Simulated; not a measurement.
W (bcc), cell W54, begun in the crystal structure, held near 10 GPa [in the run: it stayed crystalline; mean temperature 309 K (target 300 K)]; MD at a mean temperature of 309 K and a mean pressure of 10.2 GPa, 6.4 ps sampled (in preparation the cell's shape was held), k-points: one point, (1/4, 1/4, 1/4), no spin polarisation or spin-orbit coupling.

Prepared at the same level. The single k-point off the zone centre breaks the cell's symmetry and adds a spurious shear stress. On the run's last frame a denser k-mesh moved the forces by 0.080 eV/Å rms, the static pressure by -0.38 GPa and the free energy by 3 meV/atom, which is about how far such values are converged. Warnings of the run: stress scf threshold loose, symmetry auto disabled.

**Question.** What is the computed coordination of W (bonds up to W-W 3.82 Å); W-W-W angle; first peak of g(r) (PBE)?

**Answer.** 
The coordination of W (bonds up to W-W 3.82 Å) comes out as 14.00 (14-fold 100 %), the W-W-W angle is mean 97°, spread 36°, most frequent near 56° and the first peak of g(r) is 2.73 Å, height 10.0.
